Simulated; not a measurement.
Start from SnO$_{2}$ in the rutile structure (space group P4_2/mnm, No. 136; a = 4.828 Å, c = 3.238 Å).

Calculations: PBE, PAW, 420 eV (spin-orbit coupling left out).

For the base:

| Item | Result |
|---|---|
| Electron mass | 0.16 mₑ along c, 0.17 mₑ across (at Γ) |
| Band gap | 0.68 eV |
| Pressure | 0.00 GPa |

It is then changed as follows: every lattice vector is shortened by 0.60 %, atoms relaxed at fixed cell.

Problem. How does this affect the electron mass, band gap and pressure?

Solution. The electron mass changes from 0.16 mₑ along c, 0.17 mₑ across (at Γ) to 0.17 mₑ along c, 0.18 mₑ across (at Γ); the band gap grows by 0.19 eV, from 0.68 eV to 0.87 eV; the pressure (mean of the normal stresses, compression positive) goes from zero to 3.33 GPa.

The base is relaxed; the changed cell carries an imposed strain. Masses are band curvatures over ±0.01 Å⁻¹ around the edge. No phonon test of stability was made.
